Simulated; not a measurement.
MgAl2O4, response to strain

Base system: MgAl2O4 in the spinel structure (space group Fd-3m, No. 227; a = 8.106 Å). Axes: x, y, z lie along the cube axes.

Strains are applied to the cell and any free atomic positions relax; under biaxial strain the out-of-plane vector relaxes too.

All numbers come from PBEsol, spin-orbit coupling left out.

Notes on the quantities. energy relative to the base: free energy F.

| change | smallest direct gap | electron mass | gap character | energy relative to the base | band gap |
|---|---|---|---|---|---|
| base | 5.22 eV | 0.37 mₑ (at Γ) | indirect, K–Γ (71 % along) → Γ | 0 meV/atom | 5.21 eV |
| biaxial strain −4.94 %, plane normal [001], relaxed out of plane | 5.57 eV | 0.36 mₑ out of plane, 0.40 mₑ in plane (at Γ) | indirect, S₀–Γ (43 % along) → Γ | +40 meV/atom | 5.52 eV |
| biaxial strain −0.52 %, plane normal [110], relaxed out of plane | 5.25 eV | 0.37 mₑ (at Γ) | indirect, Γ–Y₀ (29 % along) → Γ | +0.7 meV/atom | 5.24 eV |
| isotropic strain −1.45 % | 5.64 eV | 0.39 mₑ (at Γ) | indirect, K–Γ (71 % along) → Γ | +11 meV/atom | 5.63 eV |

Effective masses come from finite differences of ±0.01 Å⁻¹. Whether these cells are dynamically stable was not tested. k-point labels follow each cell's own Brillouin zone.
